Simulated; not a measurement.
ZnS, thickness series

The reference is ZnS in the wurtzite structure (space group P6_3mc, No. 186).

```
ZnS
1.0
    3.84514     0.00000     0.00000
   -1.92257     3.32999     0.00000
    0.00000     0.00000     6.30573
Zn S
2 2
Direct
  0.66667   0.33333   0.99985
  0.33333   0.66667   0.49985
  0.66667   0.33333   0.62535
  0.33333   0.66667   0.12535
```

Cartesian axes are those of the cell as printed.

Free-standing slabs (4 atom(s) a layer) normal to the y axis with 15 Å of vacuum; in-plane cell held at bulk.

All numbers come from PBE, no spin-orbit coupling, earlier PAW set.

```csv
number of layers,band gap (eV)
1,2.72
2,?
3,2.23
4,2.18
```

**Question.** Fit E_g(N) = E_bulk + A N^(−s) with E_bulk = 2.07 eV, fitted as a line in log–log form to the rows shown and predict the withheld row.

**Answer.** Least squares on the printed values gives A = 0.65 eV, s = 1.28 (largest residual 0.00 eV); this predicts 2.34 eV, and the run gives 2.35 eV, in agreement.

Whether these cells are dynamically stable was not tested.
